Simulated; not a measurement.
Step 2 of the relaxation of N on the O site in monoclinic ZrO2, charge 0: positions (Å) and forces (eV/Å). The numbers are results of PBE, PAW (plane waves to 420 eV), not measurements. 2×2×2 shifted k-points, spin-polarised from a moment of 1 μB. The relaxation began from the geometry relaxed at the charge before, with small random moves.

```
96
Lattice="10.3787 0.0000 -0.0063 0.0000 10.4835 0.0000 -1.8006 0.0000 10.6059" Properties=species:S:1:pos:R:3:forces:R:3 pbc="T T T"
Zr     1.2487     0.2220     1.0935   -0.2239    0.0958    0.1802
Zr     0.8068     2.4060     3.7851    0.1574    0.5302   -0.4430
Zr     3.4912     2.8583     1.5368    0.0359   -0.0248   -0.2438
Zr     3.0400     5.0204     4.1729    0.0634    0.0670    0.2073
N     -0.4409     0.9241     4.5427   -0.1991    0.1373   -0.2893
O      0.0310     1.7382     1.8521    0.1148   -0.1537   -0.0848
O      1.4645     3.8946     5.1896    0.0025   -0.1217   -0.3091
O      1.9364     4.0106     2.4928   -0.0534   -0.1017    0.2557
O      2.3629     1.2909     2.7682    0.1360   -0.0483    0.1897
O      2.8207     1.3449     0.1214    0.1222    0.0919    0.0288
O      4.2647     3.5365     3.4425   -0.0527   -0.0394   -0.0251
O      4.7186     4.3305     0.7873   -0.0157   -0.0232    0.0295
Zr     0.3258     0.2152     6.4251    0.1452   -0.0436    0.5955
Zr    -0.1015     2.4008     9.0671   -0.0643   -0.0626    0.1983
Zr     2.6060     2.8274     6.8417   -0.0056    0.2374    0.0030
Zr     2.1502     5.0052     9.4854    0.0728    0.0193   -0.0604
O     -1.3171     0.8904     9.8039   -0.0355    0.1161   -0.1492
O     -0.8892     1.7093     7.1675    0.0574   -0.1283   -0.2151
O      0.5609     3.8983    10.4685    0.0468   -0.0030   -0.0200
O      1.0204     3.9608     7.8135   -0.0784   -0.0465    0.1561
O      1.4702     1.2899     8.0931    0.0864   -0.2764   -0.1102
O      1.9454     1.3140     5.4459    0.1874    0.1206   -0.1477
O      3.3754     3.5272     8.7439    0.0017   -0.0499   -0.0178
O      3.8020     4.3239     6.0864    0.1805    0.0428   -0.0025
Zr     1.2516     5.4917     1.1064   -0.1767    0.1442   -0.0594
Zr     0.8010     7.6273     3.7750   -0.2106   -0.0561   -0.1882
Zr     3.5141     8.0942     1.5290   -0.1367    0.0660    0.0543
Zr     3.0244    10.2678     4.1726    0.2051   -0.1956    0.1081
O     -0.4390     6.1424     4.5019    0.1376    0.0922   -0.0336
O      0.0257     6.9725     1.8582    0.0019   -0.0656   -0.0222
O      1.4591     9.1328     5.1606   -0.0849    0.0834    0.1432
O      1.9082     9.2130     2.5237    0.0425    0.1253   -0.0342
O      2.3798     6.5504     2.7766    0.0602   -0.1800    0.0851
O      2.8378     6.5933     0.1209   -0.0234   -0.0420   -0.0304
O      4.2560     8.7776     3.4382    0.1220    0.0123    0.0617
O      4.7214     9.5774     0.7836   -0.0214    0.0309   -0.0064
Zr     0.3320     5.4698     6.4218   -0.0540   -0.1201   -0.1147
Zr    -0.1001     7.6323     9.0606   -0.1875   -0.0290    0.0481
Zr     2.5931     8.0858     6.8460    0.1554   -0.1353   -0.0512
Zr     2.1437    10.2519     9.4775    0.1446    0.0090    0.2650
O     -1.3304     6.1533     9.8001    0.0873    0.0148    0.0201
O     -0.8814     6.9571     7.1482    0.0519   -0.0720    0.0576
O      0.5588     9.1370    10.4804    0.0490    0.0262   -0.0433
O      1.0268     9.1684     7.8501   -0.0714    0.2817   -0.1904
O      1.4835     6.5031     8.0761   -0.0694    0.0134    0.0632
O      1.9187     6.5717     5.4380    0.0462    0.1522   -0.1085
O      3.3771     8.7706     8.7487   -0.0487    0.0299   -0.0188
O      3.8062     9.5646     6.0975    0.0166    0.1052   -0.1189
Zr     6.4361     0.2352     1.1125   -0.0800   -0.0207   -0.1877
Zr     5.9644     2.3913     3.7519    0.3055    0.1327    0.0831
Zr     8.6976     2.8532     1.5265    0.0615   -0.0329    0.0706
Zr     8.2158     5.0195     4.1661    0.1403   -0.1365    0.3392
O      4.7712     0.9120     4.4947   -0.1991   -0.2292    0.0256
O      5.2048     1.7143     1.8398   -0.0063   -0.0067    0.0720
O      6.6703     3.8790     5.1756   -0.2506    0.1214   -0.0877
O      7.0884     3.9632     2.5229    0.0825    0.1110   -0.1341
O      7.5623     1.2887     2.7665   -0.0721   -0.2110    0.0409
O      8.0261     1.3405     0.1199   -0.0408    0.0600    0.0157
O      9.4487     3.5281     3.4372    0.1453   -0.0653    0.0922
O      9.9156     4.3571     0.7923   -0.2221   -0.1730    0.0977
Zr     5.5255     0.2053     6.3965   -0.0134    0.1681    0.2354
Zr     5.0917     2.3830     9.0623   -0.1044   -0.0386   -0.0249
Zr     7.7794     2.8597     6.8468   -0.0361    0.0339   -0.1993
Zr     7.3321     5.0125     9.4909    0.0949    0.1554    0.0065
O      3.8661     0.9068     9.8005   -0.0057   -0.0064    0.0060
O      4.3283     1.7032     7.1536   -0.0950    0.0034   -0.0390
O      5.7500     3.8949    10.4651    0.0681   -0.0101    0.1111
O      6.1948     3.9689     7.8172    0.0633   -0.1007    0.0648
O      6.6675     1.2568     8.0725    0.0159    0.0759    0.0224
O      7.1233     1.3585     5.4316    0.0184   -0.3472   -0.1178
O      8.5555     3.5332     8.7714   -0.0510   -0.0935   -0.2246
O      9.0144     4.3076     6.0775    0.0038    0.0812    0.1320
Zr     6.4358     5.4641     1.1058   -0.0864    0.0843    0.0107
Zr     5.9793     7.6478     3.7627   -0.1490   -0.2991   -0.1311
Zr     8.6732     8.0986     1.5285    0.2833   -0.0531   -0.0151
Zr     8.2283    10.2700     4.1966   -0.5657   -0.6690   -0.1245
O      4.7587     6.1486     4.4970    0.0078    0.0329   -0.0190
O      5.2213     6.9522     1.8392   -0.0577    0.0373    0.0817
O      6.6091     9.0963     5.1985    0.2380    0.3965   -0.1407
O      7.0838     9.1858     2.4910    0.0171    0.2545    0.2998
O      7.5698     6.5253     2.7770   -0.0387   -0.0441   -0.0190
O      8.0164     6.5939     0.1282    0.0035   -0.0806   -0.0233
O      9.4518     8.7733     3.4595   -0.1229    0.3422    0.0932
O      9.9030     9.5858     0.8014   -0.1061   -0.0398   -0.0278
Zr     5.5148     5.4638     6.4111    0.0159   -0.0434   -0.0702
Zr     5.0834     7.6302     9.0671   -0.0328   -0.0357    0.0049
Zr     7.7606     8.0782     6.8331    0.2331   -0.1143    0.2113
Zr     7.3274    10.2469     9.4775    0.2124   -0.0223    0.1246
O      3.8665     6.1452     9.8059   -0.0176   -0.0204   -0.0185
O      4.3070     6.9423     7.1596   -0.0296    0.0266   -0.0259
O      5.7535     9.1326    10.4703   -0.0069    0.0692   -0.0023
O      6.1885     9.1967     7.8251    0.0196    0.0371   -0.0199
O      6.6611     6.5070     8.0777   -0.0031    0.0441    0.0015
O      7.1132     6.5686     5.4290   -0.0256    0.0162   -0.0569
O      8.5464     8.7562     8.7551   -0.0340    0.0274   -0.0412
O      9.0067     9.5501     6.1202   -0.2941   -0.0441   -0.1047
```

The cell's energy here lies 0.18 eV above the relaxed end, reached after 9 steps.
